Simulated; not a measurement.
**Effect of biaxial strain −1.65 %, plane normal [110], relaxed out of plane on Mg2Ge**

The reference is Mg$_{2}$Ge in the anti-fluorite structure (space group Fm-3m, No. 225; a = 6.421 Å). Axes: x, y, z lie along the cube axes.

Now apply this change: compressive biaxial strain of 1.65 % in the plane normal to [110], as in epitaxy on a mismatched substrate; the out-of-plane cell vector and the atoms relax.

Method: Kohn–Sham DFT with the PBE functional, run with PAW and 420 eV plane waves, no spin-orbit coupling. Settings: 9×9×9 k-points, 0.05 eV Fermi–Dirac smearing.

The volume per atom shrinks by 0.56 Å³ (22.06 Å³ → 21.50 Å³) and the space group goes from Fm-3m (No. 225) to Immm (No. 71). The shortest interatomic distance falls by 0.0418 Å, from 2.780 Å to 2.739 Å and the energy grows by 4.6 meV/atom. The band gap changes from 0.17 eV to zero and the out-of-plane strain amounts to +0.74 % (rough). The mean in-plane stress (compression positive) amounts to +2.1 GPa (rough).

Final structure (turned so that z lies along the plane normal):

```yaml
crystal:
  lattice:
    - [4.46559, 0.00000, 0.00000]
    - [0.00000, 6.31530, 0.00000]
    - [2.23279, 3.15765, 2.28716]
  atoms:
    - { symbol: Ge, position: [0.00000, 0.00000, 0.00000] }
    - { symbol: Mg, position: [0.50000, 0.74888, 0.00000] }
    - { symbol: Mg, position: [0.50000, 0.25112, 0.00000] }
```

Without a gap, meshes like the base's 9×9×9 leave anisotropic stresses uncertain by several tenths of a GPa, and small strain energies with them. Stability against distortions was not tested. The final runs are not spin-polarised. The zero or small gap of Mg2Ge can change with the level of theory.
